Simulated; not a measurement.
A bare Pd wire along [110], 19 atoms a period, stretched and compressed along its axis from its relaxed period of 2.694 Å, atoms relaxed at each length.

Method: PBE (plane waves to 420 eV, PAW). Mesh 1×1×22. No spin polarisation, so a magnetic state wasn't tested. Isolated but for its images some 11 Å away. An idealised model, cut from the bulk lattice. Symmetry and one short period hold its shape; lower forms weren't sought. Buckling under compression is shut out by symmetry and the short period. Energies are free energies at a Fermi–Dirac width of 0.05 eV, from the unstrained cell.

```
strain (%)  energy (meV a period)  axial force (nN)
----------  ---------------------  ----------------
-3.0                         +217             -9.32
-1.5                   (withheld)        (withheld)
0.0                             0             -0.01
+1.5                          +42             +3.20
+3.0                         +152             +5.47
+6.0                   (withheld)        (withheld)
```

Problem. Fill in the missing entries.

Solution. 
- -1.5, energy (meV a period): +50
- -1.5, axial force (nN): -4.18
- +6.0, energy (meV a period): +504
- +6.0, axial force (nN): +8.09
